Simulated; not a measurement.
Starting structure for a constructed model of the (111) surface of fcc Al, a pseudomorphic layer of V in the other hollow (bottom of the slab: a bare face, its two planes held).

```yaml
crystal:
  lattice:
    - [2.85810, 0.00000, 0.00000]
    - [-1.42905, 2.47518, 0.00000]
    - [0.00000, 0.00000, 30.50000]
  atoms:
    - { symbol: Al, position: [0.33333, 0.66667, 0.27042] }
    - { symbol: Al, position: [0.66667, 0.33333, 0.34694] }
    - { symbol: Al, position: [0.00000, 0.00000, 0.42345] }
    - { symbol: Al, position: [0.33333, 0.66667, 0.49996] }
    - { symbol: Al, position: [0.66667, 0.33333, 0.57647] }
    - { symbol: Al, position: [0.00000, 0.00000, 0.65299] }
    - { symbol: V, position: [0.66667, 0.33333, 0.72958] }
```

Calculation: PBE (plane waves to 420 eV, PAW).

Set-up: 7 atoms, 14.0 Å thick at the start with caps and adatoms; mesh 15x15x1; 0.1 eV smearing; dipole correction on; 2 atoms held, the rest relaxed; held to the start's symmetry, so lower structures may exist; spin-polarised, with the V layer ferromagnetic (about 1.3 μB on V at the end; the 1x1 cell allows no antiferromagnetic order within the layer), no spin-orbit, no U. Held atoms (counted from 1): 1, 2.

Task: Which atoms move most when this structure relaxes, how far, and what energy is gained?

Result: the energy falls by 0.10 eV. In PBE it lies 0.02 eV a 1x1 cell over the lowest computed structure of the same composition (a pseudomorphic layer of V in the host's stacking). Moves over a fifth of the largest (Å, atoms counted from 1):

```tsv
atom	Δx	Δy	Δz
V7	0.00	0.00	-0.19
```

Path of the relaxation:

```
step  E − E_final (eV)  largest force component (eV/Å)
----  ----------------  ------------------------------
1                0.103                           0.799
2                0.013                           0.403
3                0.000                           0.037
4                0.000                           0.004
```
